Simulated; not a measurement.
A structure of Ga2O3 (beta-gallia start, 40-atom cell) (held in this type by symmetry, stable or not) off equilibrium:

```yaml
crystal:
  lattice:
    - [0.00000, -6.16000, 0.00000]
    - [12.09579, 0.00000, -2.94863]
    - [0.00000, 0.00000, 5.88000]
  atoms:
    - { symbol: Ga, position: [0.00000, 0.09050, 0.79460] }
    - { symbol: Ga, position: [0.50000, 0.09050, 0.79460] }
    - { symbol: Ga, position: [0.25000, 0.59050, 0.79460] }
    - { symbol: Ga, position: [0.75000, 0.59050, 0.79460] }
    - { symbol: Ga, position: [0.00000, 0.90950, 0.20540] }
    - { symbol: Ga, position: [0.50000, 0.90950, 0.20540] }
    - { symbol: Ga, position: [0.25000, 0.40950, 0.20540] }
    - { symbol: Ga, position: [0.75000, 0.40950, 0.20540] }
    - { symbol: Ga, position: [0.00000, 0.65870, 0.31400] }
    - { symbol: Ga, position: [0.50000, 0.65870, 0.31400] }
    - { symbol: Ga, position: [0.25000, 0.15870, 0.31400] }
    - { symbol: Ga, position: [0.75000, 0.15870, 0.31400] }
    - { symbol: Ga, position: [0.00000, 0.34130, 0.68600] }
    - { symbol: Ga, position: [0.50000, 0.34130, 0.68600] }
    - { symbol: Ga, position: [0.25000, 0.84130, 0.68600] }
    - { symbol: Ga, position: [0.75000, 0.84130, 0.68600] }
    - { symbol: O, position: [0.00000, 0.16450, 0.10980] }
    - { symbol: O, position: [0.50000, 0.16450, 0.10980] }
    - { symbol: O, position: [0.25000, 0.66450, 0.10980] }
    - { symbol: O, position: [0.75000, 0.66450, 0.10980] }
    - { symbol: O, position: [0.00000, 0.83550, 0.89020] }
    - { symbol: O, position: [0.50000, 0.83550, 0.89020] }
    - { symbol: O, position: [0.25000, 0.33550, 0.89020] }
    - { symbol: O, position: [0.75000, 0.33550, 0.89020] }
    - { symbol: O, position: [0.00000, 0.17330, 0.56320] }
    - { symbol: O, position: [0.50000, 0.17330, 0.56320] }
    - { symbol: O, position: [0.25000, 0.67330, 0.56320] }
    - { symbol: O, position: [0.75000, 0.67330, 0.56320] }
    - { symbol: O, position: [0.00000, 0.82670, 0.43680] }
    - { symbol: O, position: [0.50000, 0.82670, 0.43680] }
    - { symbol: O, position: [0.25000, 0.32670, 0.43680] }
    - { symbol: O, position: [0.75000, 0.32670, 0.43680] }
    - { symbol: O, position: [0.00000, 0.49590, 0.25660] }
    - { symbol: O, position: [0.50000, 0.49590, 0.25660] }
    - { symbol: O, position: [0.25000, 0.99590, 0.25660] }
    - { symbol: O, position: [0.75000, 0.99590, 0.25660] }
    - { symbol: O, position: [0.00000, 0.50410, 0.74340] }
    - { symbol: O, position: [0.50000, 0.50410, 0.74340] }
    - { symbol: O, position: [0.25000, 0.00410, 0.74340] }
    - { symbol: O, position: [0.75000, 0.00410, 0.74340] }
```

All values below come from PBE (plane waves to 420 eV, PAW). No spin–orbit coupling. Its k-point mesh 4×2×4, Fermi–Dirac width 0.01 eV.

### Question
What forces act on the atoms (eV/Å, in the order given), and what is the pressure?

### Answer
```csv
atom,Fx,Fy,Fz
Ga1,-0.054,0.000,0.075
Ga2,-0.054,0.000,0.075
Ga3,-0.054,0.000,0.075
Ga4,-0.054,0.000,0.075
Ga5,0.054,0.000,-0.075
Ga6,0.054,0.000,-0.075
Ga7,0.054,0.000,-0.075
Ga8,0.054,0.000,-0.075
Ga9,-0.051,0.000,0.015
Ga10,-0.051,0.000,0.015
Ga11,-0.051,0.000,0.015
Ga12,-0.051,0.000,0.015
Ga13,0.051,0.000,-0.015
Ga14,0.051,0.000,-0.015
Ga15,0.051,0.000,-0.015
Ga16,0.051,0.000,-0.015
O17,-0.051,0.000,-0.088
O18,-0.051,0.000,-0.088
O19,-0.051,0.000,-0.088
O20,-0.051,0.000,-0.088
O21,0.051,0.000,0.088
O22,0.051,0.000,0.088
O23,0.051,0.000,0.088
O24,0.051,0.000,0.088
O25,0.051,0.000,0.009
O26,0.051,0.000,0.009
O27,0.051,0.000,0.009
O28,0.051,0.000,0.009
O29,-0.051,0.000,-0.009
O30,-0.051,0.000,-0.009
O31,-0.051,0.000,-0.009
O32,-0.051,0.000,-0.009
O33,-0.023,0.000,-0.033
O34,-0.023,0.000,-0.033
O35,-0.023,0.000,-0.033
O36,-0.023,0.000,-0.033
O37,0.023,0.000,0.033
O38,0.023,0.000,0.033
O39,0.023,0.000,0.033
O40,0.023,0.000,0.033
```

Pressure: -0.02 GPa.
